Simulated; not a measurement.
Terminations of the (0001) surface of wurtzite CdSe (Cd plane on top), measured from the surface '2x2 with 2 H on 4 top atoms'. Atoms come from or go to: Cd: hcp Cd, F: ½ F2(g), H: ½ H2(g), Mg: hcp Mg, O: ½ O2(g), Se: trigonal Se, Si: silicon. ΔE is the energy of forming the row's surface from that one (negative: more stable at these reservoirs); the vacuum level's shift is aligned on the shared bottom. No zero-point or thermal terms. These are constructed structures in small cells; real faces may alloy, dewet or reconstruct in larger ones, and not all known structures of the face are among them. Slabs of about 15 Å with all that they carry, Fermi-Dirac smearing of 0.025 eV. Bottom of the slabs: H caps. Relaxed from the named starts with such symmetry as they have, on meshes of like density; energies extrapolated to zero smearing; no spin-orbit coupling, no U. Spin-polarised runs, if any, are marked in brackets, and their order is one that fits the cell; the others ran without spin. Where a second, spin-polarised start was run, the lower counts. A dash marks a value that is undefined for that row (no clear gap, or no work function of a gapped slab) or was not read reliably on its mesh.

Level of theory: PBE (plane waves to 420 eV, PAW).

| surface | atoms added per 1x1 | ΔE per 1x1 (eV) | slab gap (eV) | shift of the vacuum level (eV) | work function (eV) |
|---|---|---|---|---|---|
| Cd trimer, 2x2 | +0.75 Cd, -0.5 H | 0.23 | 0.37 | -1.76 | – |
| H on every top atom | +0.5 H | [?] | – | 0.80 | 6.93 |
| 2x2 Se adatom at T1 [spin, 0.4 μB a cell] | -0.5 H, +0.25 Se | 0.04 | – | 0.78 | 5.63 |
| OH on every top atom | +0.5 H, +1 O | -1.50 | – | 0.55 | 6.90 |
| 2x2 with 2 F on 4 top atoms | +0.5 F, -0.5 H | [?] | 1.01 | 1.85 | – |
| 2x2 Si adatom at T4 | -0.5 H, +0.25 Si | 0.33 | – | -0.86 | – |
| 2x2 Si adatom at H3 | -0.5 H, +0.25 Si | 0.45 | – | -1.20 | – |
| 2x2 with 2 OH on 4 top atoms (1 Cd–O bonds formed; 1 Cd–Se bonds broke; like top atoms buckled by 0.8 Å) | +0.5 O | -1.27 | 1.03 | -0.71 | – |
| Se trimer, 2x2 (1 Se–Se bonds broke) | -0.5 H, +0.75 Se | -0.47 | 0.61 | 0.05 | – |
| 2x2 Cd adatom at H3 | +0.25 Cd, -0.5 H | 0.24 | – | -1.53 | 3.63 |
| 2x2 Mg adatom at T4 | -0.5 H, +0.25 Mg | 0.34 | – | -1.54 | 3.73 |

Task: Complete the blanks.

Result: 
- H on every top atom, ΔE per 1x1 (eV): 0.97
- 2x2 with 2 F on 4 top atoms, ΔE per 1x1 (eV): -1.46
